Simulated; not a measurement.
The structure below was relaxed with r2SCAN/PAW, without spin-orbit coupling, at pressure 0.9 GPa.

Space group P4mm (No. 99); a = b = 3.971 Å, c = 4.086 Å, α = β = γ = 90.00°

```
atom  site  symmetry       x       y       z
----  ----  --------  ------  ------  ------
Nb      1b       4mm  0.5000  0.5000  0.4509
K       1a       4mm  0.0000  0.0000  0.9341
O       1b       4mm  0.5000  0.5000  0.9035
O       2c      2mm.  0.0000  0.5000  0.4087
```

Write out a cell with all atoms.


```cif
data_KNbO3
_chemical_formula_sum 'Nb1 K1 O3'
_space_group_name_H-M_alt 'P 1'
_space_group_IT_number 1
_cell_length_a 3.97129
_cell_length_b 3.97129
_cell_length_c 4.08627
_cell_angle_alpha 90.000
_cell_angle_beta 90.000
_cell_angle_gamma 90.000
loop_
_space_group_symop_operation_xyz
  'x, y, z'
loop_
_atom_site_label
_atom_site_type_symbol
_atom_site_fract_x
_atom_site_fract_y
_atom_site_fract_z
_atom_site_occupancy
Nb1 Nb 0.50000 0.50000 0.45090 1
K1 K 0.00000 0.00000 0.93409 1
O1 O 0.50000 0.50000 0.90353 1
O2 O 0.50000 0.00000 0.40874 1
O3 O 0.00000 0.50000 0.40874 1
```
This is the conventional cell.

Load acts through the strain it causes; cell and atoms are relaxed under it. Stability against distortions was not tested. The cell was made from KNbO3 (space group P4mm, No. 99) by this change: pressure 0.9 GPa. This is not the structure that KNbO3 has at room temperature and ambient pressure.
